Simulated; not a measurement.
This concerns the strain energy of Ge, cell A over cell B. The value is E(A) − E(B), in meV per atom.

A: Ge (Imma), 4 atoms in the cell, strained: lattice held at the given values, k-point mesh 5×7×8 on the run's own vectors.
```xyz
4
Lattice="5.8580 0.0000 0.0000 0.0000 4.1422 0.0000 0.0000 0.0000 3.8642" Properties=species:S:1:pos:R:3 pbc="T T T"
Ge     0.0286     0.0000     0.0000
Ge     1.4359     2.0711     0.0000
Ge     2.9576     2.0711     1.9321
Ge     4.3649     4.1422     1.9321
```

B: Ge (diamond, Fd-3m), 2 atoms in the cell, k-point mesh 10×10×10 on the run's own vectors.
```
CELL_PARAMETERS angstrom
      0.00000     2.87995     2.87995
      2.87995     0.00000     2.87995
      2.87995     2.87995     0.00000
ATOMIC_POSITIONS crystal
  Ge 0.50000 0.50000 0.50000
  Ge 0.75000 0.75000 0.75000
```

All numbers come from an electronic-structure code, plane waves with PAW, the program's default PAW set, cutoff 420 eV, 500 eV for r2SCAN. The structures are at rest with PBE, within the held lattices; other levels are single points on them. HSE06 runs on coarser k-point meshes, mended by the PBE difference between the two meshes. For B that mend is nearly as large as the strain energy itself, so the HSE06 value is rough. The meshes of A and B also differ in density, which can leave a small mesh error in every value. Neutral cells; Fermi-Dirac smearing of at most 0.05 eV in the solids, energies taken to zero width. The lattices are those relaxed with PBE or held as stated, so at other levels the solids can be strained, which adds to the spread. A dispersion term (D3(BJ), or D4 for r2SCAN) was computed beside these levels and is taken off wherever the name lacks it. No zero-point or thermal terms.

Q: What value does PBE give?

A: 27 meV/atom for A less B, so Ge (diamond, Fd-3m) (B) lies lower.

Q: What do the other levels give, and how wide is the spread?

A: 
```csv
Level,value (meV/atom),less PBE
r2SCAN,23,-4
HSE06,27,0
```

The levels span only 4 meV/atom, too little to tell them apart on these k-point meshes.
